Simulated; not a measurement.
Consider SnO2 (space group P4_2/nmc, No. 137; a = 3.558 Å, c = 5.403 Å; a hypothetical phase, not in the database extracts checked). Axes: x, y, z lie along a, b, c of the conventional cell.

Now apply this change: biaxial strain +3.14 %, plane normal [001], relaxed out of plane (Cartesian); in-plane vectors clamped, the third vector and the atoms free.

Levels (PAW): PBEsol (420 eV, no SOC); r2SCAN (500 eV, without spin-orbit coupling); HSE06 (420 eV, no SOC).

One geometry, relaxed with PBEsol, under each level:

| level | band gap | lowest conduction level above the VBM at special points | pressure |
|---|---|---|---|
| PBEsol | 0.55 eV | Γ 0.55 eV; Z 2.94 eV; X 4.13 eV; R 4.42 eV | -8.92 GPa |
| r2SCAN | 1.09 eV | Γ 1.09 eV; Z 3.52 eV; X 4.79 eV; R 5.07 eV | -11.02 GPa |
| HSE06 | [?] | [?] | – |

### Question
Give the withheld HSE06 results.

### Answer

- HSE06, band gap: 1.93 eV
- HSE06, lowest conduction level above the VBM at special points: Γ 1.93 eV; Z 4.49 eV; X 5.85 eV

Single points use the geometry relaxed with PBEsol. Their cutoffs differ, which shifts pressures a little. HSE06 was sampled on its mesh, a few special points and the semilocal edge points, so its gap is an upper bound. No phonon test of stability was made. No dispersion term is included in the PBEsol runs.
